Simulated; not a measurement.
**BaTiO3 (R3m, No. 160, 5 atoms in the cell; start mp-5020): smallest direct gap on the k points sampled by level of theory**

No measured value is used here.

Unless a cell is named, each level is at its own relaxed cell (LDA 12.28, r²SCAN 13.03, PBE0 12.93 Å³/atom).

### Question
Put these levels in order of the smallest direct gap on the k points sampled that they give for BaTiO3 (R3m, No. 160, 5 atoms in the cell; start mp-5020), smallest first: LDA, PBE0, dielectric-dependent PBEsol hybrid, r²SCAN.

### Answer
LDA (2.33 eV), r²SCAN (3.24 eV), dielectric-dependent PBEsol hybrid (4.05 eV), PBE0 (5.27 eV)

At these levels the smallest gap is indirect and lower: dielectric-dependent PBEsol hybrid 3.75, r²SCAN 2.87, LDA 2.15, PBE0 4.88 eV. Computed values are for a static lattice. Spin–orbit coupling is included only where a level's name says +SOC; with heavier elements it mostly lowers gaps and can invert bands.  PBE0: the relaxation could not lower the start's symmetry, so the cell can be a saddle point above a distorted one. Values are at the level's own equilibrium cell; dielectric-dependent PBEsol hybrid at the PBEsol cell. Cutoffs and k meshes differ between the levels. The program's density-functional and Hartree–Fock values are scalar-relativistic unless marked +SOC, with PAW data made under PBE.

A start named mp-… is a Materials Project structure, which need not be a measured phase.
